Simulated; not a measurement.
Base system: CsPbBr3 in the cubic perovskite structure (space group Pm-3m, No. 221; a = 6.0028 Å). Axes: x, y, z lie along the cube axes.

The values are results of plane-wave PAW DFT at the PBE level (unnamed code 420 eV), spin-orbit coupling left out, not measurements.

Before the change:

* **Band gap**: 1.78 eV

Now apply this change: uniaxial strain ε_zz = +0.60 %, all other strain components held at zero; the atoms relax in the strained cell.

Problem. Predict the new stress.

Solution. The stress (xx, yy, zz, yz, xz, xy; compression positive) comes out as (-0.04, -0.04, -0.25, 0.00, 0.00, 0.00) GPa.

Problem. How does this affect the band gap?

Solution. The band gap is still 1.78 eV.

Problem. What happens to the energy relative to the base?

Solution. The energy is nearly the same.

With Pb present, leaving out spin-orbit coupling can change the band edges. Whether these cells are dynamically stable was not tested. Many cubic perovskites are stable only at high temperature; tilts and polar distortions were not tested. This is not the structure that CsPbBr3 has at room temperature and ambient pressure.
